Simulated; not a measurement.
**What biaxial strain −4.16 %, plane normal [111], relaxed out of plane does to Rh**

The reference is Rh in the fcc (Cu type) structure (space group Fm-3m, No. 225; a = 3.832 Å; relaxed with 0.1 eV smearing). Axes: x, y, z lie along the cube axes.

Perturbation: compressive biaxial strain of 4.16 % in the plane normal to [111], as in epitaxy on a mismatched substrate; the out-of-plane cell vector and the atoms relax.

Calculations: DFT with PBE, PAW potentials and a 420 eV plane-wave cutoff, no spin-orbit coupling, earlier PAW set. Settings: 29×29×29 k-points, 0.1 eV Fermi–Dirac smearing.

The volume per atom falls by 0.84 Å³ to 13.23 Å³ and the space group changes from Fm-3m (No. 225) to R-3m (No. 166). The energy increases by 100 meV/atom and the pressure (mean of the normal stresses, compression positive) goes from zero to 20.2 GPa. The band gap stays zero and the out-of-plane strain amounts to +2.40 %. The ratio −ε⊥/ε∥ comes out as 0.58 and the mean in-plane stress (compression positive) amounts to +30.3 GPa.

Final structure (turned so that z lies along the plane normal):

```yaml
crystal:
  lattice:
    - [2.59702, 0.00000, 0.00000]
    - [1.29851, 2.24909, 0.00000]
    - [1.29851, -0.74970, 2.26565]
  atoms:
    - { symbol: Rh, position: [0.00000, 0.00000, 0.00000] }
```

Cost of the whole job for the changed cell (relaxation, final SCF and bands): around 3 core-minutes (rough).

No phonon test of stability was made. The final runs are not spin-polarised.
